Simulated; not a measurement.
Consider SrTe in the rock salt structure (space group Fm-3m, No. 225; a = 6.607 Å). Axes: x, y, z lie along the cube axes.

All numbers come from PBEsol, scalar-relativistic without spin-orbit coupling.

It is then changed as follows: tensor shear ε_xy = +0.57 % (engineering shear γ = 0.0114); the atoms relax in the strained cell.

Predict the new energy relative to the base and stress.

The energy hardly moves; the stress (xx, yy, zz, yz, xz, xy; compression positive) amounts to (0.00, 0.00, 0.00, 0.00, 0.00, -0.17) GPa.

No phonon test of stability was made.
